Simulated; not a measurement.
Consider the energy change from cell B to cell A (net 3 Cu added, other atoms rearranged, in a slab cell with 48 atoms a plane). Reaction: cell B + 3 Cu (fcc) → cell A. A negative value means that the right-hand side lies lower.

Cell A: a slab of C (graphite, P6₃/mmc) cut along (0001), 100 atoms, rectangular cell of 9.86 × 12.81 Å (126.3 Å²), symmetry P1 within 0.02 Å, 7.8 Å thick under 15 Å of vacuum, in-plane vectors held at the crystal's; planes from bottom to top: C48 × 2 | Cu | Cu2 | Cu, its two faces unlike (dipole correction applied), in two layers with no bond between them; added, foreign or displaced atoms, above the top plane: Cu4 bound through Cu to 2 C at 2.16 Å; spin state with PBE: run without spin, k-point mesh 2×2×1.
```
CELL_PARAMETERS angstrom
      9.85996     0.00000     0.00000
      0.00000    12.80847     0.00000
      0.00000     0.00000    22.58640
ATOMIC_POSITIONS crystal
  C  0.99773 0.00871 0.34161
  C  0.99773 0.11989 0.34167
  C  0.12273 0.17538 0.34168
  C  0.12273 0.28656 0.34183
  C  0.99773 0.34205 0.34194
  C  0.99774 0.45322 0.34210
  C  0.12273 0.50872 0.34203
  C  0.12273 0.61989 0.34203
  C  0.99774 0.67539 0.34201
  C  0.99774 0.78656 0.34185
  C  0.12273 0.84205 0.34174
  C  0.12273 0.95323 0.34165
  C  0.24773 0.00872 0.34161
  C  0.24773 0.11989 0.34163
  C  0.37273 0.17538 0.34163
  C  0.37273 0.28656 0.34177
  C  0.24773 0.34205 0.34184
  C  0.24773 0.45322 0.34198
  C  0.37272 0.50872 0.34204
  C  0.37272 0.61989 0.34209
  C  0.24772 0.67538 0.34197
  C  0.24773 0.78656 0.34186
  C  0.37273 0.84205 0.34179
  C  0.37273 0.95323 0.34167
  C  0.49773 0.00872 0.34161
  C  0.49773 0.11989 0.34162
  C  0.62273 0.17538 0.34166
  C  0.62273 0.28656 0.34184
  C  0.49773 0.34205 0.34186
  C  0.49772 0.45322 0.34209
  C  0.62272 0.50872 0.34227
  C  0.62272 0.61989 0.34230
  C  0.49771 0.67539 0.34212
  C  0.49772 0.78656 0.34194
  C  0.62273 0.84205 0.34182
  C  0.62273 0.95322 0.34167
  C  0.74773 0.00871 0.34161
  C  0.74773 0.11989 0.34166
  C  0.87273 0.17538 0.34171
  C  0.87273 0.28655 0.34191
  C  0.74773 0.34204 0.34201
  C  0.74774 0.45322 0.34226
  C  0.87274 0.50872 0.34221
  C  0.87275 0.61989 0.34220
  C  0.74773 0.67539 0.34219
  C  0.74773 0.78657 0.34195
  C  0.87273 0.84205 0.34177
  C  0.87273 0.95322 0.34165
  C  0.99741 0.10506 0.49063
  C  0.99737 0.21619 0.49078
  C  0.12228 0.27173 0.49084
  C  0.12221 0.38295 0.49113
  C  0.99736 0.43839 0.49146
  C  0.99763 0.54965 0.49153
  C  0.12245 0.60517 0.49113
  C  0.12245 0.71631 0.49100
  C  0.99754 0.77191 0.49039
  C  0.99744 0.88307 0.49040
  C  0.12245 0.93847 0.49064
  C  0.12237 0.04961 0.49067
  C  0.24731 0.10512 0.49064
  C  0.24722 0.21626 0.49063
  C  0.37224 0.27166 0.49034
  C  0.37213 0.38283 0.49036
  C  0.24722 0.43843 0.49095
  C  0.24722 0.54957 0.49113
  C  0.37204 0.60509 0.49148
  C  0.37232 0.71634 0.49147
  C  0.24746 0.77179 0.49113
  C  0.24739 0.88300 0.49089
  C  0.37231 0.93854 0.49077
  C  0.37227 0.04967 0.49065
  C  0.49729 0.10509 0.49051
  C  0.49718 0.21618 0.49026
  C  0.62225 0.27161 0.49006
  C  0.62213 0.38250 0.49035
  C  0.49701 0.43813 0.49051
  C  0.49636 0.54923 0.49211
  C  0.62169 0.60547 0.49421
  C  0.62228 0.71720 0.49198
  C  0.49724 0.77210 0.49130
  C  0.49730 0.88318 0.49080
  C  0.62233 0.93859 0.49054
  C  0.62231 0.04963 0.49055
  C  0.74737 0.10510 0.49053
  C  0.74734 0.21614 0.49054
  C  0.87238 0.27154 0.49077
  C  0.87242 0.38263 0.49131
  C  0.74740 0.43752 0.49195
  C  0.74798 0.54926 0.49427
  C  0.87331 0.60551 0.49215
  C  0.87267 0.71660 0.49059
  C  0.74755 0.77223 0.49037
  C  0.74743 0.88312 0.49012
  C  0.87250 0.93855 0.49028
  C  0.87239 0.04963 0.49054
  Cu 0.58801 0.43292 0.63877
  Cu 0.68434 0.57763 0.58430
  Cu 0.77925 0.72213 0.63922
  Cu 0.68316 0.57743 0.68541
```

Cell B: a slab of C (graphite, P6₃/mmc) cut along (0001), 97 atoms, rectangular cell of 9.86 × 12.81 Å (126.3 Å²), symmetry P1 within 0.02 Å, 5.5 Å thick under 15 Å of vacuum, in-plane vectors held at the crystal's; planes from bottom to top: C48 × 2 | Cu, its two faces unlike (dipole correction applied), in two layers with no bond between them; added, foreign or displaced atoms, above the top plane: Cu bound to 2 C at 2.17–2.18 Å; spin state with PBE: net moment 0.9 μB a cell, k-point mesh 2×2×1.
```
CELL_PARAMETERS angstrom
      9.85996     0.00000     0.00000
      0.00000    12.80847     0.00000
      0.00000     0.00000    20.74021
ATOMIC_POSITIONS crystal
  C  0.99986 0.00663 0.37409
  C  0.99987 0.11781 0.37414
  C  0.12487 0.17329 0.37416
  C  0.12487 0.28448 0.37428
  C  0.99987 0.33996 0.37426
  C  0.99987 0.45113 0.37434
  C  0.12487 0.50663 0.37440
  C  0.12486 0.61781 0.37444
  C  0.99986 0.67330 0.37429
  C  0.99986 0.78448 0.37424
  C  0.12486 0.83997 0.37422
  C  0.12487 0.95115 0.37417
  C  0.24986 0.00664 0.37415
  C  0.24986 0.11782 0.37418
  C  0.37487 0.17331 0.37416
  C  0.37487 0.28449 0.37430
  C  0.24987 0.33997 0.37433
  C  0.24986 0.45115 0.37449
  C  0.37486 0.50665 0.37459
  C  0.37486 0.61783 0.37461
  C  0.24985 0.67331 0.37449
  C  0.24985 0.78449 0.37437
  C  0.37486 0.83998 0.37431
  C  0.37486 0.95116 0.37420
  C  0.49986 0.00664 0.37411
  C  0.49986 0.11783 0.37414
  C  0.62486 0.17330 0.37410
  C  0.62486 0.28448 0.37423
  C  0.49987 0.33996 0.37432
  C  0.49988 0.45116 0.37452
  C  0.62488 0.50663 0.37443
  C  0.62487 0.61782 0.37442
  C  0.49987 0.67331 0.37447
  C  0.49986 0.78450 0.37436
  C  0.62485 0.83997 0.37419
  C  0.62485 0.95115 0.37412
  C  0.74986 0.00662 0.37404
  C  0.74986 0.11780 0.37409
  C  0.87486 0.17328 0.37411
  C  0.87486 0.28447 0.37423
  C  0.74987 0.33995 0.37424
  C  0.74987 0.45114 0.37434
  C  0.87487 0.50662 0.37430
  C  0.87486 0.61781 0.37430
  C  0.74987 0.67330 0.37428
  C  0.74986 0.78448 0.37421
  C  0.87486 0.83996 0.37413
  C  0.87485 0.95114 0.37410
  C  0.00009 0.10458 0.53576
  C  0.00012 0.21574 0.53586
  C  0.12506 0.27112 0.53602
  C  0.12499 0.38236 0.53636
  C  0.00008 0.43786 0.53621
  C  0.00000 0.54903 0.53615
  C  0.12476 0.60460 0.53679
  C  0.12489 0.71592 0.53686
  C  0.00012 0.77130 0.53639
  C  0.00008 0.88251 0.53609
  C  0.12494 0.93802 0.53597
  C  0.12503 0.04919 0.53589
  C  0.25002 0.10457 0.53600
  C  0.24999 0.21569 0.53610
  C  0.37510 0.27104 0.53628
  C  0.37510 0.38213 0.53692
  C  0.24984 0.43774 0.53701
  C  0.24899 0.54884 0.53794
  C  0.37424 0.60498 0.54125
  C  0.37485 0.71665 0.53797
  C  0.24983 0.77157 0.53691
  C  0.24995 0.88268 0.53628
  C  0.37507 0.93802 0.53631
  C  0.37509 0.04914 0.53617
  C  0.50009 0.10446 0.53610
  C  0.50013 0.21559 0.53619
  C  0.62522 0.27092 0.53600
  C  0.62533 0.38204 0.53662
  C  0.50033 0.43690 0.53773
  C  0.50091 0.54864 0.54128
  C  0.62624 0.60481 0.53784
  C  0.62535 0.71588 0.53704
  C  0.50009 0.77147 0.53705
  C  0.50010 0.88255 0.53646
  C  0.62519 0.93793 0.53614
  C  0.62516 0.04904 0.53602
  C  0.75017 0.10445 0.53580
  C  0.75026 0.21562 0.53582
  C  0.87510 0.27113 0.53589
  C  0.87506 0.38236 0.53620
  C  0.75030 0.43771 0.53654
  C  0.75044 0.54905 0.53661
  C  0.87520 0.60460 0.53609
  C  0.87511 0.71578 0.53631
  C  0.75022 0.77129 0.53635
  C  0.75014 0.88251 0.53611
  C  0.87505 0.93792 0.53591
  C  0.87510 0.04907 0.53579
  Cu 0.43954 0.57625 0.64010
```

Reference: Cu (fcc, Fm-3m), 1 atom in the cell; spin state with PBE: run without spin, k-point mesh 28×28×28 on the run's own vectors. Conventional cell: a = 3.563 Å, b = 3.563 Å, c = 3.563 Å, α = 90.00°, β = 90.00°, γ = 90.00°.

All numbers come from an electronic-structure code, plane waves with PAW, the program's default PAW set, cutoff 420 eV, 500 eV for r2SCAN. The structures are at rest with PBE+D3(BJ), within the held lattices; other levels are single points on them. Neutral cells; Fermi-Dirac smearing of at most 0.10 eV in the solids, energies taken to zero width. The lattices are those relaxed with PBE+D3(BJ), so at other levels the solids can be strained, which adds to the spread. Larger cells are relaxed from a start prepared with the learned potential CHGNet, on a coarser mesh till forces fall under 0.03 eV/Å, which some starts already meet. A dispersion term (D3(BJ), or D4 for r2SCAN) was computed beside these levels and is taken off wherever the name lacks it. The PAW files were made for PBE and serve at the other functionals too. Space groups of crystals are read within 0.01 Å. Nuclei at rest; no vibrational terms. The structures are the rest points that the relaxations reached, not proven lowest. Spin states are those reached from the starting moments, not proven ground states. Values are for these cell sizes.

### Question
What is the computed value (PBE)?

### Answer
3.88 eV, for cell B + 3 Cu (fcc) → cell A.

### Question
How does the value move with the functional?

### Answer
| Method | value (eV) | less PBE |
|---|---|---|
| PBE+D3(BJ) | 5.15 | 1.27 |
| r2SCAN | 4.68 | 0.80 |
| r2SCAN+D4 | 5.02 | 1.14 |

The levels shown span 1.27 eV, from PBE (3.88) to PBE+D3(BJ) (5.15).
